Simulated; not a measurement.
A bare W wire along [111], 31 atoms a period, relaxed period 2.702 Å, atoms relaxed at each strain.

```csv
strain,energy (meV a period),axial force (nN)
-0.015,+143.8,-11.69
+0.015,+123.7,+9.48
```

All values below come from PBE (plane waves to 420 eV, PAW). Mesh 1×1×22. No spin polarisation, so a magnetic state wasn't tested. Isolated but for its images some 11 Å away. An idealised model, cut from the bulk lattice. Symmetry and one short period hold its shape; lower forms weren't sought. Values not marked SOC lack spin–orbit coupling. Buckling under compression is shut out by symmetry and the short period. Energies are free energies at a Fermi–Dirac width of 0.05 eV, from the unstrained cell.

Largest distance between nuclei across the axis 13.5 Å.

**Question.** Work out the axial stiffness dF/dε in two ways, and what it means for a modulus.

**Answer.** From the forces: (+9.48 − (-11.69))/0.030 = 706 nN. From the energies: (E₊ + E₋)/(ε² c) = 0.2675 eV/(0.015² × 2.702 Å) = 440.0 eV/Å = 705 nN. The two agree to within 1 %. A modulus needs an area, which is a convention at this size: a disc as wide as the nuclei (13.5 Å) gives 493 GPa, one 2.5 Å wider 351 GPa.
